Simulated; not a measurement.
Take ZrSe2 in the CdI2 type structure (space group P-3m1, No. 164; a = 3.7351 Å, c = 6.0315 Å; layered, stacked along the Cartesian z axis) as the base. Axes: x lies along a and z along c of the hexagonal cell.

All numbers come from PBE-D3(BJ)/PAW, scalar-relativistic without spin-orbit coupling.

Modification: the cell is stretched by 1.31 % along y with no lateral relaxation; the atoms relax in the strained cell.

Q: What happens to the energy relative to the base and largest internal atomic displacement?

A: The energy grows by 1.4 meV/atom; the largest internal atomic displacement comes out as 0.012 Å.

Whether these cells are dynamically stable was not tested. The final runs are not spin-polarised.
